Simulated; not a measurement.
PtS, response to strain

Take PtS (space group P4_2/mmc, No. 131; a = 3.475 Å, c = 6.067 Å) as the base.

Strains are applied to the cell and any free atomic positions relax.

Level of theory: PBEsol (PAW, no spin-orbit coupling).

Notes on the quantities. pressure: mean of the normal stresses, compression positive.

| isotropic strain (%) | pressure (GPa) |
|---|---|
| -3 | 18.3 |
| -2.4 | ? |
| -1.8 | 10.0 |
| -1.2 | 6.3 |
| -0.6 | 3.0 |
| 0 | 0.0 |

Question: Fit P = P₀ − Bδ + Cδ² with δ = (1 + ε)³ − 1 to the rows shown and predict the withheld row.

Answer: Least squares on the printed values gives P₀ = 0.0 GPa, B = 156 GPa (at held cell shape), C = 618 GPa (largest residual 0.0 GPa); this predicts 14.0 GPa, and the run gives 13.9 GPa, in agreement.

Whether these cells are dynamically stable was not tested.
